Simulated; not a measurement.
Consider this model of liquid or glassy (it is in mid-quench) W₂₄C₁₂N₁₂. The frame is taken from the quench, at a set temperature of 2392 K (mean kinetic temperature of the ramp that ends there 2512 K), run with the CHGNet potential and a short-range wall. N atoms were pushed apart under 1.9 Å during the dynamics, to hinder bonds among them. The volume is set by the preparation, not predicted. It is a model cell: composition and starting density were chosen by hand, and all elements were melted together. Levels lie close to the Fermi energy in this frame, and no moments were tried. The stretch lasted under a few ps.

```
W2CN
1.0
    8.24743     0.00000     0.00000
    0.00000     8.24743     0.00000
    0.00000     0.00000     8.24743
W C N
24 12 12
Direct
  0.17229   0.49780   0.91316
  0.77197   0.59303   0.18635
  0.33199   0.05354   0.70162
  0.67865   0.07276   0.68339
  0.96656   0.06884   0.34144
  0.10127   0.42359   0.27959
  0.34066   0.17500   0.05254
  0.14735   0.36847   0.59039
  0.21535   0.84063   0.02135
  0.52466   0.70868   0.68278
  0.03604   0.16631   0.89683
  0.48996   0.37950   0.81994
  0.88724   0.90594   0.03398
  0.02276   0.76118   0.28617
  0.70430   0.90643   0.28701
  0.78999   0.67708   0.50703
  0.43334   0.42181   0.41723
  0.97781   0.90537   0.74161
  0.39325   0.72696   0.29012
  0.74722   0.33349   0.42640
  0.20790   0.66554   0.55495
  0.55298   0.87483   0.99397
  0.72432   0.24650   0.14472
  0.79204   0.58783   0.83992
  0.87632   0.41990   0.65364
  0.00329   0.56829   0.43539
  0.83688   0.89652   0.48714
  0.20984   0.92657   0.42345
  0.72276   0.86889   0.81375
  0.35167   0.51472   0.67260
  0.25649   0.25887   0.84252
  0.51489   0.94990   0.56931
  0.21457   0.61250   0.15017
  0.12884   0.96791   0.55864
  0.03350   0.70755   0.92461
  0.95343   0.35239   0.05987
  0.52371   0.12723   0.86060
  0.99290   0.37235   0.76452
  0.55817   0.63020   0.92791
  0.50813   0.36396   0.05075
  0.55882   0.25722   0.56526
  0.61149   0.58613   0.37307
  0.80354   0.41655   0.00282
  0.87597   0.15986   0.55652
  0.40095   0.93734   0.20259
  0.24711   0.25886   0.35978
  0.12157   0.10505   0.12943
  0.29065   0.78980   0.76591
```

Computed with PBE, scalar-relativistic without spin-orbit coupling (plane waves to 420 eV, PAW). Sampling: one k-point at (1/4, 1/4, 1/4); Fermi-Dirac width 0.1 eV; no spin polarisation. One k-point is coarse where levels lie close to the Fermi energy, as here: forces can move by some tenths of an eV/Å on a denser mesh.

Question: What static pressure (without the ions' kinetic part) does the frame have on this sampling and cutoff?

Answer: 9.49 GPa

Question: Which atoms bear the largest forces, and how large is the r.m.s. force component?

Answer: W16 (5.29 eV/Å along [0.28, -0.87, 0.41]), W6 (5.23 eV/Å along [-0.15, -0.03, -0.99]), W15 (4.14 eV/Å along [-0.93, 0.30, -0.20]), W21 (3.73 eV/Å along [-0.02, 0.95, 0.30]), N40 (3.73 eV/Å along [0.09, -0.46, 0.88]), C35 (3.72 eV/Å along [-0.77, 0.03, -0.64]), W24 (3.64 eV/Å along [0.05, 0.95, -0.30]), N45 (3.55 eV/Å along [0.43, 0.60, -0.68]). The r.m.s. component is 1.55 eV/Å.
